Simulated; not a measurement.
# Input and output of a self-consistent single point for HRh (Fm-3m, 2 atoms in the cell) (unnamed code)

Computed with LDA (PW92), default PAW files made with PBE (plane waves; the unnamed code).

Input as run:

Unnamed-code input:
```yaml
# HRh
crystal:
  lattice:
    - [0.000000, 2.022542, 2.022542]
    - [2.022542, 0.000000, 2.022542]
    - [2.022542, 2.022542, 0.000000]
  atoms:
    - { symbol: H, position: [0.500000, 0.500000, 0.500000] }
    - { symbol: Rh, position: [0.000000, 0.000000, 0.000000], spin: 1.0 }
basis:
  ecutwfc: 420.0 eV
kpoints:
  mp_grid: { grid: [14, 14, 14] }
hamiltonian:
  xc: lda
  pseudopotentials: { kind: paw }
magnetization:
  spin_polarized: true
scf:
  occupations: { method: gaussian, width: 0.1 eV }
output:
  forces: true
  eigenvalues: true
  stress: true
```

Output, abridged:

```
WARN dft: RAYON_NUM_THREADS=1 ignored (pool sized by the plan → 1); use --threads N
Pseudopotentials: kind: paw
Pseudopotential: H, paw, valence charge 1
Pseudopotential: Rh, paw, valence charge 17
Crystal: 2 atoms, lattice volume = 16.547 Å³
Basis set: ecut = 420 eV, 331 PW (Γ)
Bands: 14, of which v1, the nominal top of the filled ones, is band 9 counted from 1 (8 counted from 0)
Symmetry: 48 space group operations
Space group: Fm-3m (ITA 225), of the structure as read, at distance tolerance 2.5e-5 Å
Magnetic group: BNS 225.116 (UNI 1618), of the structure as read, at distance tolerance 2.5e-5 Å
k-points: 104 of 2744
PAW frozen core: Rh, regenerated for the run's functional, and the local potential with it
Initial density: superposition of atomic densities (chi_scale 0.1, normalization cell)
Starting moments: Σ|m| = 1 μB on 1 of 2 sites
Initial wavefunctions: pseudopotential atomic-orbital guess
Eigensolver: davidson
Functional: x = slater, c = lda
SCF iter   1: F=—  HF=-6295.203848 eV  |F-HF|=—  |Δ(HF+E_count)|=         —  Δρ=8.64e-2 (↑8.64e-2 ↓3.12e-2)  dr2=1.86e0  dr2_m=2.60e-1  M=0.190 μB ∫|m|=0.194 μB  β_m=0.30  ethr=3.10e-3  ⟨swp⟩=4.4  Hψ=14509  notcnv=0
Mixer restart at iter 1: flushing history
all-band conjugate gradients solve this SCF's bands
preconditioner: auto → none
SCF iter   2: F=—  HF=-6294.582835 eV  |F-HF|=—  |Δ(HF+E_count)|=   6.21e-1  Δρ=5.61e-2 (↑5.61e-2 ↓2.09e-2)  dr2=6.94e-1  dr2_m=1.34e-1  M=0.174 μB ∫|m|=0.178 μB  β_m=0.54  ethr=3.10e-3  ⟨swp⟩=2.0  Hψ=5448  notcnv=0  defer=97
SCF iter   3: F=—  HF=-6294.268219 eV  |F-HF|=—  |Δ(HF+E_count)|=   3.15e-1  Δρ=1.08e-2 (↑8.85e-3 ↓1.08e-2)  dr2=5.05e-3  dr2_m=1.15e-2  M=0.097 μB ∫|m|=0.101 μB  β_m=0.77  ethr=3.10e-3  ⟨swp⟩=2.0  Hψ=4642  notcnv=0  defer=97
SCF iter   4: F=—  HF=-6294.280541 eV  |F-HF|=—  |Δ(HF+E_count)|=   1.23e-2  Δρ=3.41e-3 (↑3.41e-3 ↓2.10e-3)  dr2=5.16e-4  dr2_m=1.06e-3  M=0.033 μB ∫|m|=0.035 μB  β_m=0.85  ethr=2.81e-5  ⟨swp⟩=2.0  Hψ=6404  notcnv=0  defer=94
SCF iter   5: F=—  HF=-6294.280250 eV  |F-HF|=—  |Δ(HF+E_count)|=   2.91e-4  Δρ=1.02e-3 (↑1.02e-3 ↓7.56e-4)  dr2=1.60e-5  dr2_m=1.17e-4  M=0.010 μB ∫|m|=0.011 μB  β_m=0.93  ethr=2.87e-6  ⟨swp⟩=1.8  Hψ=3567  notcnv=0  defer=94
SCF iter   6: F=—  HF=-6294.280231 eV  |F-HF|=—  |Δ(HF+E_count)|=   1.85e-5  Δρ=2.65e-4 (↑2.65e-4 ↓1.66e-4)  dr2=3.22e-5  dr2_m=4.44e-7  M=0.001 μB ∫|m|=0.001 μB  β_m=0.94  ethr=8.88e-8  ⟨swp⟩=2.2  Hψ=4370  notcnv=0  defer=94
SCF iter   7: F=—  HF=-6294.280229 eV  |F-HF|=—  |Δ(HF+E_count)|=   2.45e-6  Δρ=7.98e-5 (↑7.98e-5 ↓6.08e-5)  dr2=9.11e-8  dr2_m=7.42e-7  M=0.001 μB ∫|m|=0.001 μB  β_m=0.97  ethr=8.88e-8  ⟨swp⟩=2.3  Hψ=4144  notcnv=0  defer=94
SCF iter   8: F=—  HF=-6294.280229 eV  |F-HF|=—  |Δ(HF+E_count)|=   5.45e-9  Δρ=1.09e-5 (↑6.13e-6 ↓1.09e-5)  dr2=4.64e-8  dr2_m=1.41e-9  M=-0.000 μB ∫|m|=0.000 μB  β_m=0.89  ethr=5.06e-10  ⟨swp⟩=2.2  Hψ=4637  notcnv=0  defer=94
SCF iter   9: F=—  HF=-6294.280229 eV  |F-HF|=—  |Δ(HF+E_count)|=   9.02e-9  Δρ=2.44e-6 (↑2.44e-6 ↓2.27e-6)  dr2=2.48e-11  dr2_m=8.26e-10  M=-0.000 μB ∫|m|=0.000 μB  β_m=0.95  ethr=2.58e-10  ⟨swp⟩=2.1  Hψ=3842  notcnv=0  defer=94
SCF iter  10: F=—  HF=-6294.280229 eV  |F-HF|=—  |Δ(HF+E_count)|=  2.24e-10  Δρ=3.51e-7 (↑9.16e-8 ↓3.51e-7)  dr2=2.89e-11  dr2_m=3.72e-12  M=0.000 μB ∫|m|=0.000 μB  β_m=0.94  ethr=1.00e-12  ⟨swp⟩=2.5  Hψ=4747  notcnv=0  defer=94
SCF iter  11: F=-6294.280229 eV  HF=-6294.280229 eV  |F-HF|=9.09e-13  |Δ(HF+E_count)|=  3.64e-12  Δρ=7.15e-8 (↑2.17e-8 ↓7.15e-8)  dr2=6.61e-13  dr2_m=2.85e-13  M=0.000 μB ∫|m|=0.000 μB  ethr=1.00e-12  ⟨swp⟩=3.3  Hψ=8340  notcnv=0
SCF 1 converged in 11 iterations: F = -6294.280229 eV  dr2 = 6.61e-13
Crystal: 2 atoms, lattice volume = 16.547 Å³
Initial density: read from a saved state, or passed on in memory by an earlier SCF of this step, an earlier step, the calling program or the single point that …
Starting moments: Σ|m| = 1 μB on 1 of 2 sites; this step starts from the density that it was given
Initial wavefunctions: those read from a saved state, or passed on in memory by an earlier step or the calling program
iter 1 solved again at ethr=1.00e-12 eV; its pass at ethr=5.56e-6 eV (dr2=6.89e-13 eV) is discarded
SCF iter   1: F=—  HF=-6294.280229 eV  |F-HF|=—  |Δ(HF+E_count)|=         —  Δρ=7.20e-8 (↑2.16e-8 ↓7.20e-8)  dr2=6.83e-13  dr2_m=2.87e-13  M=0.000 μB ∫|m|=0.000 μB  ethr=1.00e-12  ⟨swp⟩=1.0  Hψ=19710  notcnv=0
preconditioner: auto → none
SCF iter   2: F=—  HF=-6294.268995 eV  |F-HF|=—  |Δ(HF+E_count)|=   1.12e-2  Δρ=9.12e-3 (↑9.12e-3 ↓7.63e-3)  dr2=4.30e-4  dr2_m=1.05e-2  M=0.427 μB ∫|m|=0.453 μB  ethr=5.56e-6  ⟨swp⟩=1.0  Hψ=16797  notcnv=0
SCF iter   3: F=—  HF=-6294.279258 eV  |F-HF|=—  |Δ(HF+E_count)|=   1.03e-2  Δρ=2.24e-3 (↑1.60e-3 ↓2.24e-3)  dr2=7.86e-5  dr2_m=5.49e-4  M=0.157 μB ∫|m|=0.166 μB  ethr=5.56e-6  ⟨swp⟩=1.0  Hψ=8447  notcnv=0
SCF iter   4: F=—  HF=-6294.280228 eV  |F-HF|=—  |Δ(HF+E_count)|=   9.70e-4  Δρ=6.16e-5 (↑6.16e-5 ↓4.33e-5)  dr2=1.85e-7  dr2_m=3.87e-7  M=0.003 μB ∫|m|=0.003 μB  ethr=4.51e-6  ⟨swp⟩=1.0  Hψ=6656  notcnv=0
an SCF towards Hund's moment on open shells that bore less, with the run's symmetry operations kept, reached no lower state that the run goes on to …
WARN: the starting moments were not kept: the SCF closed with an absolute magnetisation of 4.2e-6 μB, where they sum to 1 μB in size (1 site) …
SCF converged after 11 iterations
Magnetization: 0.0000 μB (9.0000 up, 9.0000 down)
Absolute magnetization: 0.0000 μB (∫|ρ↑−ρ↓|, with the PAW one-centre terms)
Spin contamination: 0.0000 ħ² per cell (⟨S²⟩ above its minimum at these occupations)
Per-site moments (μB) at R_I (Å): [(-6.040708435834218e-8, 0.834298575), (3.4226307168261113e-6, 0.834298575)]
Free energy (F): -6294.280229 eV
Harris-Foulkes:  -6294.280229 eV  (|F-HF|=9.09e-13)
Internal energy: -6294.268583 eV  (E = F + TS)
E sigma→0 (E₀):  -6294.274406 eV
Entropy (-TS):   -0.011646 eV (-5.823 meV/atom)
Fermi energy:    19.042437 eV
--- Per-component energies (eV) ---
  E_band       = -126.170126
  E_kinetic    = 587.570381
  E_local      = -1725.976163  (includes V_loc(G=0)·N_el)
  E_nonlocal   = 363.410314
  E_hartree    = 607.314808
  E_xc         = -229.383736
  E_vxc        = -289.611209  (∫ρ·V_xc dr)
  E_paw        = -3465.314424  (= ΣΔE_a)
  E_vpaw       = -276.193027  (= ΣTr[D̂ρ^β])
  E_aug_tail   = 0.000001  (compensation charges beyond the density's cutoff)
  E_ewald      = -2432.512246
  E_core_change = 0.622482  (= ΣΔE_core)
  E_smearing   = -0.011646  (= −TS)
  E_closure    = 0.000000  (closes the sum)
  Σ components = -6294.280229   (vs F -6294.280229, Δ=0.00e0)
--- Forces (eV/Å), atoms counted from 1 ---
  atom   1  H      0.00000000    -0.00000000     0.00000000
  atom   2  Rh    -0.00000000     0.00000000     0.00000000
  max |Σ_I F_I| component: 2.47e-31 eV/Å
--- Stress (GPa, compression-positive) ---
      -14.482009      -0.000000      -0.000000
        0.000000     -14.482009       0.000000
        0.000000       0.000000     -14.482009
  P = ⅓ Tr σ = -14.4820 GPa (-144.820 kbar)
  The stress holds the Pulay correction. Without it, at fixed plane waves, as pw.x and ABINIT print it: P = -14.6435 GPa
--- Band table (eV; the first three rows and the last of 208) ---
  k-point 0 ↑: bands = ["-59.2882", "-27.0491", "-27.0491", "-27.0491", "8.3656", "16.2477", "16.2477", "16.2477", "17.7442", "17.7442", "30.5128", "33.9386", "35.6582", "35.6582"]
  k-point 1 ↑: bands = ["-59.2856", "-27.0702", "-27.0519", "-27.0519", "8.5259", "16.1690", "16.3100", "16.3100", "17.6999", "17.6999", "29.7573", "34.1396", "35.8967", "35.8967"]
  k-point 2 ↑: bands = ["-59.2783", "-27.1291", "-27.0599", "-27.0599", "8.9931", "15.9512", "16.4421", "16.4421", "17.6341", "17.6341", "28.3216", "34.5077", "36.5671", "36.5671"]
  k-point 103 ↓: bands = ["-59.2183", "-27.3446", "-27.2928", "-27.2069", "11.3514", "15.1046", "15.9862", "17.4517", "19.4874", "23.9525", "25.1137", "26.6640", "27.0859", "39.3407"]
```

The run converged in 11 iterations; the search for a lower magnetic state that followed took 4 more.

The starting cell comes from a database of computed structures (which also holds hypothetical and non-ambient phases and stackings), without a prior relaxation at this level. Its lattice was rescaled by up to half a per cent. The starting moments vanished: the run ended non-magnetic. The program warned that a starting moment was not kept. With a pressure of about -14 GPa the cell is away from its equilibrium volume at this level. The unnamed code's pressure includes its estimate of the finite-basis (Pulay) stress.
